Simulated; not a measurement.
## By hand: formation energy of NaC8 (P6/mmm) from the elements

This concerns the formation energy of NaC8 (P6/mmm) from the elements. Reaction: Na (bcc) + 8 C (graphite) → NaC8 (P6/mmm). The sign is products less reactants. The value is per atom of the solid.

NaC8 (P6/mmm), 9 atoms in the cell; this is a structure built by hand that this text hasn't matched to a measured one. Conventional cell: a = b = 4.976 Å, c = 4.499 Å, α = β = 90.00°, γ = 120.00°.

Setting: static, neutral cells (PAW) whose structures rest at the PBE+D3(BJ) level. The program runs with its default PAW set. Other levels take these structures, unless marked own geometry.

Total energies of the cells in eV, at zero smearing width. They compare only within one column; the weights balance every element.

| cell | atoms | weight | PBE+D3(BJ) | r2SCAN+D4 (own geometry) |
|---|---|---|---|---|
| NaC8 (P6/mmm) | 9 | +1 | -3494.95279 | -3502.38131 |
| Na (bcc) | 1 | −1 | -1486.57752 | -1488.61925 |
| C (graphite) | 4 | −2 | -1004.33912 | -1006.97076 |

PBE+D3(BJ): (-3494.95279) − (-1486.57752) − 2 × (-1004.33912) = 0.303 eV; dividing by 9 atoms gives 0.03 eV/atom.

r2SCAN+D4 (own geometry): (-3502.38131) − (-1488.61925) − 2 × (-1006.97076) = 0.179 eV; dividing by 9 atoms gives 0.02 eV/atom.

What follows from the PBE+D3(BJ) value: A formula unit of NaC8 has 9 atoms, so it forms with 0.0337 × 9 = 0.303 eV, or 29.2 kJ/mol at 96.485 kJ/mol per eV.
